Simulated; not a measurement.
Base system: Bi$_{2}$Te$_{3}$ in the Bi2Te3 type structure (space group R-3m, No. 166; a = 4.3871 Å, c = 30.2858 Å (hexagonal axes)).

(Cell as relaxed with PBE-D3(BJ).)

Levels (PAW): PBE-D3(BJ) (420 eV, spin-orbit coupling left out); r2SCAN+rVV10 (500 eV, without spin-orbit coupling).

Each level relaxes its own structure.

```tsv
base	PBE-D3(BJ)	r2SCAN+rVV10
volume per atom	33.65 Å³	34.99 Å³
lattice parameter a	4.387 Å	4.395 Å
band gap	0.26 eV	0.68 eV
```

Now apply this change: a free-standing slab of 3 layers (15 atoms, 5 a layer) is cut normal to the stacking axis, with 15 Å of vacuum and the in-plane cell relaxed.

```csv
quantity,PBE-D3(BJ),r2SCAN+rVV10
"valence-band top at Γ (three highest levels, from the VBM)","0.00, -0.20, -0.76 eV",…
shortest interatomic distance,3.060 Å,…
shift of the gap caused by the change,+0.20 eV,…
excess energy per area of both faces (slab less bulk energy over the cell's area: twice a surface energy),0.45 J/m²,…
```

### Question
Given the PBE-D3(BJ) results, estimate those of r2SCAN+rVV10.

### Answer

- valence-band top at Γ (three highest levels, from the VBM), r2SCAN+rVV10: 0.00, -0.14, -0.79 eV
- shortest interatomic distance, r2SCAN+rVV10: 3.054 Å
- shift of the gap caused by the change, r2SCAN+rVV10: +0.10 eV
- excess energy per area of both faces (slab less bulk energy over the cell's area: twice a surface energy), r2SCAN+rVV10: 0.31 J/m²

PBE-D3(BJ)'s shortest interatomic distance lies 0.0054 Å above r2SCAN+rVV10's (0.2 %); PBE-D3(BJ)'s shift of the gap caused by the change lies 0.095 eV above r2SCAN+rVV10's; PBE-D3(BJ)'s excess energy per area of both faces lies 0.145 J/m² above r2SCAN+rVV10's. Neither level is exact; r2SCAN+rVV10 is the comparison here, not a measurement.

The excess energy carries the mismatch between the slab's and the bulk's meshes. With Bi and Te present, leaving out spin-orbit coupling can change the band edges. Whether these cells are dynamically stable was not tested. The zero or small gap of Bi2Te3 can change with the level of theory.
